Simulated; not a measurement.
Worked example: self-consistent single point of Ni3Al (P1, 4 atoms in the cell) in the unnamed code.

Computed with PBE (plane waves, PAW; the unnamed code).

The change in words: atoms moved at random. Reference geometry:
```
CELL_PARAMETERS angstrom
      3.57000     0.00000     0.00000
      0.00000     3.57000     0.00000
      0.00000     0.00000     3.57000
ATOMIC_POSITIONS crystal
  Al 0.00000 0.00000 0.00000
  Ni 0.00000 0.50000 0.50000
  Ni 0.50000 0.00000 0.50000
  Ni 0.50000 0.50000 0.00000
```
Moments meant for the start (each program seeds them in its own way; μB, in the order of the atoms Al Ni Ni Ni): 0.0 0.5 0.5 0.5.

Reference input (self-consistent single point, DFT, PBE, plane waves, default PAW files): kpoints.mp_grid.grid = 7 7 7; hamiltonian.xc = pbe; hamiltonian.pseudopotentials = {kind: paw} (the program's default PAW files); magnetization.spin_polarized = true; scf.occupations.method = gaussian; scf.occupations.width = 0.136 eV. This run's input differs from it in these lines:

Unnamed-code input:
```diff
@@ -6,6 +6,6 @@
   atoms:
-    - { symbol: Al, position: [0.000000, 0.000000, 0.000000] }
-    - { symbol: Ni, position: [0.000000, 0.500000, 0.500000], spin: 0.5 }
-    - { symbol: Ni, position: [0.500000, 0.000000, 0.500000], spin: 0.5 }
-    - { symbol: Ni, position: [0.500000, 0.500000, 0.000000], spin: 0.5 }
+    - { symbol: Al, position: [-0.009659, -0.015329, -0.004295] }
+    - { symbol: Ni, position: [0.014936, 0.499540, 0.499406], spin: 0.5 }
+    - { symbol: Ni, position: [0.501997, 0.004213, 0.503944], spin: 0.5 }
+    - { symbol: Ni, position: [0.492727, 0.511576, 0.000946], spin: 0.5 }
 kpoints:
```

The program printed (abridged):

```
SCF iter   1: F=—  HF=-18055.478465 eV  |F-HF|=—  |Δ(HF+E_count)|=         —  Δρ=5.19e-2 (↑5.19e-2 ↓3.49e-2)  dr2=1.69e0  dr2_m=1.12e-1  M=0.896 μB ∫|m|=1.067 μB  β_m=0.30  ethr=2.97e-3  ⟨swp⟩=1.2  Hψ=57024  notcnv=0
Mixer restart at iter 1: flushing history
all-band conjugate gradients solve this SCF's bands
preconditioner: auto → Kerker (q_TF=auto, 2.833 Å⁻¹)
spin=Collinear: Kerker preconditioning applied to the charge; magnetization (m = ρ↑ − ρ↓) channel mixes plain (no charge-response kernel on spin).
   [... lines left out ...]
SCF iter  15: F=—  HF=-18058.358957 eV  |F-HF|=—  |Δ(HF+E_count)|=   8.46e-9  Δρ=4.67e-6 (↑2.83e-6 ↓4.67e-6)  dr2=1.86e-8  dr2_m=3.86e-10  M=0.748 μB ∫|m|=0.935 μB  β_m=0.70  ethr=1.93e-10  ⟨swp⟩=2.1  Hψ=16039  notcnv=0  defer=674
SCF iter  16: F=-18058.358957 eV  HF=-18058.358957 eV  |F-HF|=4.58e-8  |Δ(HF+E_count)|=   1.09e-9  Δρ=7.07e-6 (↑4.79e-6 ↓7.07e-6)  dr2=4.87e-8  dr2_m=5.83e-10  M=0.748 μB ∫|m|=0.935 μB  ethr=3.26e-11  ⟨swp⟩=7.4  Hψ=50106  notcnv=0
SCF 1 converged in 16 iterations: F = -18058.358957 eV  dr2 = 4.87e-8
Magnetization: 0.7484 μB (28.8742 up, 28.1258 down)
Absolute magnetization: 0.9354 μB (∫|ρ↑−ρ↓|, with the PAW one-centre terms)
Spin contamination: 0.0150 ħ² per cell (⟨S²⟩ above its minimum at these occupations)
Per-site moments (μB) at R_I (Å): [(-0.014575138517288849, 1.0111541692128763), (0.27894186946396726, 1.016955499412857), (0.2772080465659003, 1.0209982524706085), (0.27728400125481495, 1.0111541692128763)]
Free energy (F): -18058.358957 eV
Internal energy: -18058.327690 eV  (E = F + TS)
E sigma→0 (E₀):  -18058.343324 eV
Entropy (-TS):   -0.031267 eV (-7.817 meV/atom)
Fermi energy:    15.678609 eV
--- Forces (eV/Å), atoms counted from 1 ---
  atom   1  Al     0.16984588     0.56177122     0.16116379
   [... lines left out ...]
  atom   4  Ni     0.31608084    -0.49895234     0.02839157
--- Stress (GPa, compression-positive) ---
        0.174322      -0.010151       0.056064
       -0.010151      -0.084157      -0.012846
        0.056064      -0.012846       0.093142
  P = ⅓ Tr σ = 0.0611 GPa (0.611 kbar)
  The stress holds the Pulay correction. Without it, at fixed plane waves, as pw.x and ABINIT print it: P = 0.0029 GPa
```

The run converged in 16 iterations. Against the reference run the free energy rises by 12.0 meV/atom, the pressure goes from -0.50 to 0.06 GPa, the largest force goes from 0.000 to 0.609 eV/Å and the size of the net moment stays at 0.19 μB/atom.

The starting cell has typed, rounded lattice constants, without a prior relaxation at this level. For this run, on top of that: atoms moved at random. The magnetic order is the one reached from the typed start; others were not searched systematically. The unnamed code's pressure includes its estimate of the finite-basis (Pulay) stress.

Cost on one core of a shared machine: roughly 2 min.
